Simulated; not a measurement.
Effect of biaxial strain +1.50 %, plane normal [001], relaxed out of plane on TlBr

Consider TlBr in the CsCl type structure (space group Pm-3m, No. 221; a = 3.915 Å). Axes: x, y, z lie along the cube axes.

Perturbation: biaxial strain +1.50 %, plane normal [001], relaxed out of plane (Cartesian); in-plane vectors clamped, the third vector and the atoms free.

The values are results of PBEsol, scalar-relativistic without spin-orbit coupling, not measurements. Γ-centred 9×9×9 mesh, Fermi–Dirac width 0.05 eV.

```csv
quantity,base,changed,shift
space group,Pm-3m (No. 221),P4/mmm (No. 123),–
shortest interatomic distance,3.390 Å,3.410 Å,+0.020 Å
energy relative to the base (free energy F),0 meV/atom,+1.9 meV/atom,+1.9 meV/atom
"pressure (mean of the normal stresses, compression positive)",0.00 GPa,-0.45 GPa,-0.45 GPa
band gap,1.59 eV,1.51 eV,-0.08 eV
gap character,–,"indirect, X → Z",–
smallest direct gap,1.59 eV,1.59 eV,0.00 eV
electron mass,"0.14 mₑ along k, 0.20 mₑ across (at X)","0.14 mₑ along k, 0.21 mₑ across (at Z)",–
"valley order (the lowest conduction-band minima on the path, energy above the VBM, named in the base's zone)",X along ⟨100⟩ 1.59 eV; R along ⟨111⟩ 1.81 eV,X along [001] 1.51 eV; X along [010] 1.67 eV; R along [111] 1.75 eV,–
out-of-plane strain,–,-1.24 %,–
ratio −ε⊥/ε∥,–,0.83,–
mean in-plane stress (compression positive),–,-0.7 GPa,–
```

Final structure (turned so that z lies along the plane normal):

```
CELL_PARAMETERS angstrom
      3.97325     0.00000     0.00000
      0.00000     3.97325     0.00000
      0.00000     0.00000     3.86605
ATOMIC_POSITIONS crystal
  Tl 0.00000 0.00000 0.00000
  Br 0.50000 0.50000 0.50000
```

Spin-orbit coupling, missing from the scalar runs, can matter with Tl. Masses are band curvatures over ±0.01 Å⁻¹ around the edge. Along k means along the line from Γ to the band edge. Stability against distortions was not tested. Labels are those of the standard path for the cell's own space group.
